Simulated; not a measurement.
The reference is CdO in the rock salt structure (space group Fm-3m, No. 225; a = 4.7683 Å).

The other end (x = 1) is CdSe in the rock salt structure (space group Fm-3m, No. 225; a model cell, its experimental status unchecked): 23.61 Å³/atom, gap zero; this end may not be an ambient phase.

The values are results of PBE/PAW, without spin-orbit coupling, earlier PAW set, not measurements.

One thing is altered: Se replaces 33.3 % of the O, ordered in a cell of 6 atoms (starting symmetry P-3m1) and fully relaxed.

Starting cell:

```
Cd3SeO2
1.0
   -2.56642     0.00000    -2.56642
    2.56642    -2.56642     0.00000
   -5.13284    -5.13284     5.13284
Se O Cd
1 2 3
Direct
  0.00000   0.00000   0.00000
  0.33333   0.66667   0.66667
  0.66667   0.33333   0.33333
  0.66667   0.33333   0.83333
  0.00000   0.00000   0.50000
  0.33333   0.66667   0.16667
```

Task: Predict the new mixing energy and mean first-shell distances.

Result: The mixing energy is +0.12 eV/atom (to 0.01 eV only: unlike meshes or grids) (against an end that may be hypothetical); the mean first-shell distances amounts to O–Cd 2.442 Å (end compound 2.384 Å), Se–Cd 2.795 Å (end compound 2.869 Å).

Each cell is one ordered arrangement of few atoms, which overstates ordering effects compared with a random alloy. Whether these cells are dynamically stable was not tested. All final runs are without spin polarisation. This is not the structure that CdSe has at room temperature and ambient pressure. A zero or small gap of Cd3SeO2, CdO and CdSe can be the functional's error rather than a property of the material.
